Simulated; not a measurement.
A periodic model of silicon, Li on a Si site: The frame is taken from a snapshot of dynamics held at 100 K (mean kinetic temperature of the stretch 92 K), run with the CHGNet potential and a short-range wall. The name is that of the starting crystal, which the dynamics can distort; the cell is held at a set size, which can lie a per cent or two off the relaxed lattice, and any defect was built in by hand and is neutral. The stretch lasted under a few ps.

```xyz
64
Lattice="10.8992 0.0000 0.0000 0.0000 10.8992 0.0000 0.0000 0.0000 10.8992" Properties=species:S:1:pos:R:3 pbc="T T T"
Si    10.8418    10.8925     2.7259
Si     1.4165     4.1099     1.2989
Si     0.0114     2.7049     0.0523
Si     1.3459     1.3300     4.0218
Si     2.7266     0.0443     0.0091
Si     4.1189     4.1002     4.0751
Si     2.6351     2.7328     2.7088
Si     4.1363     1.3525     1.4509
Si    10.8782     0.0550     8.1320
Si     1.3807     4.0982     6.8124
Si     0.0329     2.7228     5.3041
Si     1.3753     1.3168     9.4762
Si     2.7541    10.8924     5.4722
Si     4.1002     4.0339     9.4993
Si     2.7681     2.6708     8.1400
Si     4.1523     1.2833     6.7913
Si     0.0056     5.5127     2.6936
Si     1.2780     9.5305     1.2965
Si     0.0177     8.1008     0.0039
Si     1.3594     6.7708     4.1088
Si     2.6940     5.3637    10.6638
Si     4.1036     9.5336     4.1562
Si     2.5068     8.2628     2.8531
Li     4.0472     6.7936     1.4801
Si    10.8140     5.3815     8.2013
Si     1.3113     9.5451     6.7960
Si    10.8945     8.1788     5.4531
Si     1.3401     6.7503     9.4848
Si     2.8017     5.4475     5.4760
Si     4.0688     9.5990     9.5742
Si     2.6879     8.1810     8.2040
Si     4.0038     6.8644     6.8902
Si     5.4216    10.8363     2.7499
Si     6.8210     4.0814     1.4238
Si     5.5341     2.7078     0.0467
Si     6.8038     1.3655     4.0935
Si     8.2385     0.0479    10.8672
Si     9.5861     4.1164     4.0054
Si     8.1992     2.7198     2.7423
Si     9.5580     1.3885     1.3814
Si     5.4967    10.8913     8.2356
Si     6.7669     4.1561     6.7800
Si     5.4558     2.7320     5.4619
Si     6.8513     1.3554     9.4923
Si     8.1092    10.8754     5.4135
Si     9.4947     3.9908     9.5705
Si     8.1109     2.7320     8.1037
Si     9.4923     1.4348     6.7553
Si     5.6010     5.3964     2.9126
Si     6.8700     9.5620     1.3548
Si     5.5044     8.2523    10.8412
Si     6.8710     6.8855     4.1832
Si     8.1848     5.4649     0.0010
Si     9.5389     9.5363     4.0717
Si     8.2550     8.2179     2.7366
Si     9.5233     6.7720     1.3641
Si     5.4077     5.4618     8.1515
Si     6.7910     9.4837     6.8954
Si     5.4537     8.1854     5.5144
Si     6.7524     6.8114     9.5654
Si     8.2017     5.4395     5.4213
Si     9.5413     9.5473     9.5060
Si     8.1917     8.2065     8.1479
Si     9.4917     6.8506     6.8622
```

Method: PBE, scalar-relativistic without spin-orbit coupling (plane waves to 420 eV, PAW). Sampling: a 2×2×2 Γ-centred mesh; Fermi-Dirac width 0.02 eV; collinear spin, started from a total moment of 1 μB (at the end a net moment of 1.5 μB).

### Question
What static pressure (without the ions' kinetic part) does the frame have on this sampling and cutoff?

### Answer
1.61 GPa

### Question
List the forces that the calculation returns.

### Answer

```
atom     Fx     Fy     Fz
----  -----  -----  -----
Si1    0.38  -0.14  -0.43
Si2   -0.37   0.60   0.01
Si3    0.37  -0.15  -0.78
Si4    0.45  -0.45   0.41
Si5   -0.08  -0.10   0.46
Si6   -0.53  -0.48   0.13
Si7    1.23   0.18   0.05
Si8   -0.59   0.35  -0.68
Si9   -0.39  -0.28  -0.20
Si10  -0.19  -0.37  -0.26
Si11  -0.16   0.33   1.25
Si12  -0.07   0.74   0.65
Si13  -0.58   0.09  -0.23
Si14   0.70  -0.48   0.03
Si15  -0.19  -0.04  -0.28
Si16  -0.06   0.56   0.34
Si17   0.59  -0.74  -0.25
Si18   0.57   0.37   0.55
Si19  -0.54   0.14  -0.62
Si20  -0.15  -0.08   0.58
Si21   0.03   0.12   1.17
Si22  -0.54  -0.56  -0.53
Si23   0.93   0.70  -0.26
Li24  -0.06  -0.08  -0.10
Si25   0.20   0.19  -0.42
Si26   0.51   0.08   0.16
Si27  -0.26  -0.37   0.02
Si28  -0.35   0.32  -0.05
Si29  -0.59   0.06  -0.08
Si30   0.00  -0.60  -0.16
Si31  -0.36   0.80   0.26
Si32   0.85  -0.26  -0.70
Si33   0.66   0.21   0.08
Si34   0.33   0.45  -0.20
Si35  -0.68  -0.04  -0.31
Si36  -0.27   0.03  -0.32
Si37  -0.18  -0.19   0.21
Si38  -0.33   0.03   0.31
Si39  -0.14  -0.10  -0.08
Si40  -0.30  -0.17   0.03
Si41  -0.50  -0.19  -0.42
Si42   0.26  -0.19  -0.08
Si43  -0.13  -0.20  -0.13
Si44  -0.01   0.28   0.67
Si45   0.37  -0.11   0.72
Si46  -0.06   0.32  -0.03
Si47   0.18   0.41   0.20
Si48   0.33  -0.47  -0.52
Si49   0.03   0.27  -0.54
Si50  -0.18  -0.04  -0.09
Si51  -0.22   0.09   0.44
Si52   0.04  -0.03  -0.57
Si53  -0.55  -0.55  -0.04
Si54   0.18   0.22   0.71
Si55  -0.86  -0.60  -0.38
Si56   0.01   0.70  -0.12
Si57   0.02   0.15   0.34
Si58   0.08   0.84  -0.74
Si59  -0.42  -0.31   0.19
Si60   0.62   0.05  -0.49
Si61   0.33   0.15   0.40
Si62   0.46  -0.20   0.30
Si63  -0.40  -0.51   1.05
Si64   0.59  -0.75  -0.65
```
(forces in eV/Å)
